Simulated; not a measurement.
# 5 layers of MoSe2, started at parallel, no shift (MoSe2 trigonal-prismatic (1H); facing Se atop Se, which symmetry holds and which is mostly a maximum against sliding)

Method: PBE+D3(BJ) (plane waves to 420 eV, PAW). Spin–orbit coupling is left out; the runs are not spin-polarised; PBE gaps are too small against experiment. Its k-point mesh 12×12×1, Fermi–Dirac width 0.01 eV. A dipole correction is on.

| Item | Value |
|---|---|
| gap between facing atomic planes | 3.65, 3.65, 3.65, 3.65 Å |
| step of the vacuum level across the stack (top less bottom) | 0.00 eV |
| PBE gap over the mesh and listed points off it | 1.23 eV, indirect (lowest direct gap 1.50 eV) |
| valence and conduction edges under the vacuum level of the lower face | 5.19 and 3.96 eV |

```
CELL_PARAMETERS angstrom
      3.28228     0.00000     0.00000
     -1.64114     2.84254     0.00000
      0.00000     0.00000    47.10000
ATOMIC_POSITIONS crystal
  Se 0.66667 0.33333 0.16734
  Mo 0.33333 0.66667 0.20289
  Se 0.66667 0.33333 0.23842
  Se 0.66667 0.33333 0.31598
  Mo 0.33333 0.66667 0.35150
  Se 0.66667 0.33333 0.38702
  Se 0.66667 0.33333 0.46449
  Mo 0.33333 0.66667 0.50002
  Se 0.66667 0.33333 0.53554
  Se 0.66667 0.33333 0.61295
  Mo 0.33333 0.66667 0.64847
  Se 0.66667 0.33333 0.68400
  Se 0.66667 0.33333 0.76159
  Mo 0.33333 0.66667 0.79712
  Se 0.66667 0.33333 0.83267
```
